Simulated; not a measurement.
A calculation on L1₂ (Cu3Au-type) Pt₃Co returned lattice constant a 3.885 Å, bulk modulus 228 GPa, formation enthalpy -0.060 eV/atom, magnetic moment 2.01 μB.

Problem. Which level of theory produced these numbers?
A) BLYP
B) PBE
C) B3LYP (VWN-RPA form)
D) PBEsol-D3(BJ)

Solution. B, PBE

The others give: BLYP 3.963 Å, 184 GPa, -0.065 eV/atom, 2.04 μB; B3LYP (VWN-RPA form) 3.945 Å, 180 GPa, -0.361 eV/atom, 2.42 μB; PBEsol-D3(BJ) 3.795 Å, 290 GPa, -0.040 eV/atom, 1.86 μB.

Unless a cell is named, each level is at its own relaxed cell (B3LYP (VWN-RPA form) 15.35, BLYP 15.56, PBE 14.66, PBEsol-D3(BJ) 13.66 Å³/atom).

Spin-polarised runs: BLYP (parallel moments), B3LYP (VWN-RPA form) (parallel moments), PBEsol-D3(BJ) (parallel moments), PBE (parallel moments).

Caveats: an element that serves as reference has a cell well above its measured volume (BLYP); the cell is over a tenth larger than the published one: the level's own overestimate first of all, though another phase or state, or a fault of the published cell, is possible (BLYP). The program's density-functional and Hartree–Fock values are scalar-relativistic unless marked +SOC, with PAW data made under PBE.
